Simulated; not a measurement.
Start of a relaxation of (CaTe)7/(PbSe)7 rock salt (110) superlattice on CaTe:

```yaml
crystal:
  lattice:
    - [4.51994, 0.00000, 0.00000]
    - [0.00000, 6.39188, 0.00000]
    - [0.00000, 0.00000, 30.84120]
  atoms:
    - { symbol: Ca, position: [0.00000, 0.00000, 0.00000] }
    - { symbol: Te, position: [0.00000, 0.50000, 0.00000] }
    - { symbol: Ca, position: [0.50000, 0.50000, 0.07328] }
    - { symbol: Te, position: [0.50000, 0.00000, 0.07328] }
    - { symbol: Ca, position: [0.00000, 0.00000, 0.14656] }
    - { symbol: Te, position: [0.00000, 0.50000, 0.14656] }
    - { symbol: Ca, position: [0.50000, 0.50000, 0.21983] }
    - { symbol: Te, position: [0.50000, 0.00000, 0.21983] }
    - { symbol: Ca, position: [0.00000, 0.00000, 0.29311] }
    - { symbol: Te, position: [0.00000, 0.50000, 0.29311] }
    - { symbol: Ca, position: [0.50000, 0.50000, 0.36639] }
    - { symbol: Te, position: [0.50000, 0.00000, 0.36639] }
    - { symbol: Ca, position: [0.00000, 0.00000, 0.43967] }
    - { symbol: Te, position: [0.00000, 0.50000, 0.43967] }
    - { symbol: Pb, position: [0.50000, 0.50000, 0.51109] }
    - { symbol: Se, position: [0.50000, 0.00000, 0.51109] }
    - { symbol: Pb, position: [0.00000, 0.00000, 0.58067] }
    - { symbol: Se, position: [0.00000, 0.50000, 0.58067] }
    - { symbol: Pb, position: [0.50000, 0.50000, 0.65025] }
    - { symbol: Se, position: [0.50000, 0.00000, 0.65025] }
    - { symbol: Pb, position: [0.00000, 0.00000, 0.71983] }
    - { symbol: Se, position: [0.00000, 0.50000, 0.71983] }
    - { symbol: Pb, position: [0.50000, 0.50000, 0.78941] }
    - { symbol: Se, position: [0.50000, 0.00000, 0.78941] }
    - { symbol: Pb, position: [0.00000, 0.00000, 0.85899] }
    - { symbol: Se, position: [0.00000, 0.50000, 0.85899] }
    - { symbol: Pb, position: [0.50000, 0.50000, 0.92857] }
    - { symbol: Se, position: [0.50000, 0.00000, 0.92857] }
```

Level of theory: PBE (plane waves to 420 eV, PAW). Scalar-relativistic, without spin–orbit coupling. Its k-point mesh 7×5×1, Fermi–Dirac width 0.01 eV.

Held fixed: cell quantities a, b, angles; free forces relaxed under 0.02 eV/Å.

Problem. What does it relax into, and how much energy is released?

Solution. The energy falls by 0.153 eV, and the end has space group Pmmm, which the start had and the run cannot lower.

```yaml
crystal:
  lattice:
    - [4.51994, 0.00000, 0.00000]
    - [0.00000, 6.39188, 0.00000]
    - [0.00000, 0.00000, 30.93991]
  atoms:
    - { symbol: Ca, position: [0.00000, 0.00000, 0.99754] }
    - { symbol: Te, position: [0.00000, 0.50000, 0.00217] }
    - { symbol: Ca, position: [0.50000, 0.50000, 0.07508] }
    - { symbol: Te, position: [0.50000, 0.00000, 0.07270] }
    - { symbol: Ca, position: [0.00000, 0.00000, 0.14613] }
    - { symbol: Te, position: [0.00000, 0.50000, 0.14718] }
    - { symbol: Ca, position: [0.50000, 0.50000, 0.21983] }
    - { symbol: Te, position: [0.50000, 0.00000, 0.21983] }
    - { symbol: Ca, position: [0.00000, 0.00000, 0.29354] }
    - { symbol: Te, position: [0.00000, 0.50000, 0.29249] }
    - { symbol: Ca, position: [0.50000, 0.50000, 0.36459] }
    - { symbol: Te, position: [0.50000, 0.00000, 0.36697] }
    - { symbol: Ca, position: [0.00000, 0.00000, 0.44213] }
    - { symbol: Te, position: [0.00000, 0.50000, 0.43750] }
    - { symbol: Pb, position: [0.50000, 0.50000, 0.51243] }
    - { symbol: Se, position: [0.50000, 0.00000, 0.50759] }
    - { symbol: Pb, position: [0.00000, 0.00000, 0.57988] }
    - { symbol: Se, position: [0.00000, 0.50000, 0.58150] }
    - { symbol: Pb, position: [0.50000, 0.50000, 0.65049] }
    - { symbol: Se, position: [0.50000, 0.00000, 0.64962] }
    - { symbol: Pb, position: [0.00000, 0.00000, 0.71983] }
    - { symbol: Se, position: [0.00000, 0.50000, 0.71983] }
    - { symbol: Pb, position: [0.50000, 0.50000, 0.78918] }
    - { symbol: Se, position: [0.50000, 0.00000, 0.79005] }
    - { symbol: Pb, position: [0.00000, 0.00000, 0.85978] }
    - { symbol: Se, position: [0.00000, 0.50000, 0.85816] }
    - { symbol: Pb, position: [0.50000, 0.50000, 0.92724] }
    - { symbol: Se, position: [0.50000, 0.00000, 0.93207] }
```
